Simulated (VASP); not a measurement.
InSb: energy against strain

InSb (zinc blende, F-43m, 34.620 Å³/atom and stress up to 0.05 GPa in the relaxed cell, cube axes along x, y and z) under an equal strain ε along x and y, with z held. PBEsol in VASP (plane waves, PAW), 480 eV, 8×8×8 Γ-centred mesh, Methfessel-Paxton smearing 0.10 eV; ions are relaxed, or left where forces stay under 0.02 eV/Å, within the symmetry of each cell.

Here s stands for strain and y for E less E0.

| strain (%) | E less E0 (meV/atom) |
|---|---|
| -3.00 | ? |
| -1.50 | 5.25 |
| -1.00 | 2.41 |
| -0.50 | 0.67 |
| 0.00 | 0.00 |
| 0.50 | 0.35 |
| 1.00 | 1.69 |
| 1.50 | 3.97 |

Fit y of the 7 rows that show it with a parabola. Least squares gives y = -0.001 - 0.4000·s + 2.0495·s². Residuals (row less fit): 0.040, -0.038, -0.041, 0.001, 0.039, 0.041, -0.040; standard error 0.049 (degrees of freedom: 4). Twice the quadratic coefficient over the volume, 2 × 2.0495 meV × 10⁴ × 0.1602 / 34.620 Å³, is the elastic constants 2(C11 + C12) = 190 ± 2 GPa (± standard error of the fit, which holds the terms cut off).

Q: What does the fit predict for y at s = -3.00, and how far is the calculated value from it?

A: y = -0.001 - 0.4000 × (-3.0) + 2.0495 × (-3.0)² = 19.645 meV/atom. The calculation gives 20.91 meV/atom, 1.265 meV/atom above the prediction (6.0 % of the range of y in the table). The row lies outside the fitted rows, so this is an extrapolation. From the scatter of the fitted rows alone, a prediction at this place has a standard error of 0.187 meV/atom, so the miss is 6.8 times that.

A polynomial of degree 3 through the 12 other runs of the series gives 20.85 there, so most of the miss is curvature that the fit leaves out. This level leaves no gap over 0.05 eV at strain -3.00, -1.50, -1.00, -0.50, 0.00, 0.50, 1.00 %. Spin-orbit coupling is left out, which can shift these values for the heavy elements here. Rows are the converged runs of the series near zero and its far end; series whose fitted rows scatter by over a few per cent of the range, as at a crossing or softening among them, aren't shown in this form, nor equations of state whose B0' disagrees with the runs' pressures. Most that stay on the fit to the last digits aren't either.
